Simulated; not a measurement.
System: rock-salt LuN. Method: r²SCAN (plane waves, PAW).

Settings: plane-wave cutoff 560 eV, 20×20×20 k mesh, Fermi–Dirac smearing 0.05 eV, scalar-relativistic PAW data made under PBE.

Response to compression and expansion:

| V (Å³/atom) | P (GPa) | smallest gap on the k mesh (eV) |
|---|---|---|
| 12.485 | 13.02 | 0.000 |
| 12.750 | 8.25 | 0.030 |
| 13.016 | 3.93 | 0.118 |
| 13.282 | 0.02 | 0.199 |
| 13.547 | -3.52 | 0.275 |
| 13.813 | -6.72 | 0.345 |
| 14.079 | -9.62 | 0.410 |

Spin–orbit coupling is not included; it can close a gap this small.
